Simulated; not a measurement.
A structure of (MgSe)4/(HgS)5 zinc blende (111) superlattice on MgSe (MgSe and HgS held in this type, which need not be the stable form) off equilibrium:

```xyz
18
Lattice="4.2391 0.0000 0.0000 -2.1195 3.6712 0.0000 0.0000 0.0000 31.1998" Properties=species:S:1:pos:R:3 pbc="T T T"
Mg     0.0000     0.0000     0.0000
Se     0.0000     0.0000     2.5959
Mg     0.0000     2.4474     3.4612
Se     0.0000     2.4474     6.0571
Mg     2.1195     1.2237     6.9224
Se     2.1195     1.2237     9.5183
Mg     0.0000     0.0000    10.3836
Se     0.0000     0.0000    12.9795
Hg     0.0000     2.4474    13.8460
S      0.0000     2.4474    16.4492
Hg     2.1195     1.2237    17.3170
S      2.1195     1.2237    19.9202
Hg     0.0000     0.0000    20.7880
S      0.0000     0.0000    23.3912
Hg     0.0000     2.4474    24.2590
S      0.0000     2.4474    26.8622
Hg     2.1195     1.2237    27.7300
S      2.1195     1.2237    30.3332
```

All values below come from PBE (plane waves to 420 eV, PAW). No spin–orbit coupling. Its k-point mesh 9×9×1, Fermi–Dirac width 0.01 eV.

Problem. What forces act on the atoms (eV/Å, in the order given), and what is the pressure?

Solution. 
| atom | Fx | Fy | Fz |
|---|---|---|---|
| Mg1 | 0.000 | 0.000 | -0.635 |
| Se2 | 0.000 | 0.000 | -0.010 |
| Mg3 | 0.000 | 0.000 | -0.025 |
| Se4 | 0.000 | 0.000 | 0.013 |
| Mg5 | 0.000 | 0.000 | -0.015 |
| Se6 | 0.000 | 0.000 | 0.034 |
| Mg7 | 0.000 | 0.000 | -0.057 |
| Se8 | 0.000 | 0.000 | -0.498 |
| Hg9 | 0.000 | 0.000 | 0.516 |
| S10 | 0.000 | 0.000 | 0.032 |
| Hg11 | 0.000 | 0.000 | 0.025 |
| S12 | 0.000 | 0.000 | -0.018 |
| Hg13 | 0.000 | 0.000 | 0.018 |
| S14 | 0.000 | 0.000 | -0.017 |
| Hg15 | 0.000 | 0.000 | 0.017 |
| S16 | 0.000 | 0.000 | -0.034 |
| Hg17 | 0.000 | 0.000 | 0.043 |
| S18 | 0.000 | 0.000 | 0.610 |

Pressure: -0.01 GPa.
